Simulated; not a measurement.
Relaxed 64-atom cells of (Ga,In)P in the zinc blende type, of low symmetry and near-random order, with the end members in the same type and cell. Here −b is the interaction parameter Ω of a regular solution. Left out are ordered and sheared cells and those that changed their type; one cell stands for each fraction.

Calculation: PBE (plane waves to 420 eV, PAW). Scalar-relativistic, without spin–orbit coupling; PBE gaps are too small against experiment.

| cell | fraction of In | mixing enthalpy (meV a mixed site) |
|---|---|---|
| GaP | 0 | 0 |
| Ga7InP8 | 0.1250 | 20 |
| Ga3InP4 | 0.2500 | 35 |
| GaInP2 | 0.5000 | 47 |
| GaIn3P4 | 0.7500 | withheld |
| GaIn7P8 | 0.8750 | 16 |
| InP | 1 | 0 |

Question: Fit y = y0 + (y1 − y0) x − b x (1 − x), with y0 and y1 the end rows to the rows shown by least squares, with x the second column and y the third, and predict the withheld row.

Answer: The fit gives b = -183, with a root-mean-square miss of 1.7 on the rows shown. At x = 0.7500 it predicts 34; the run gives 28, a miss of +6.
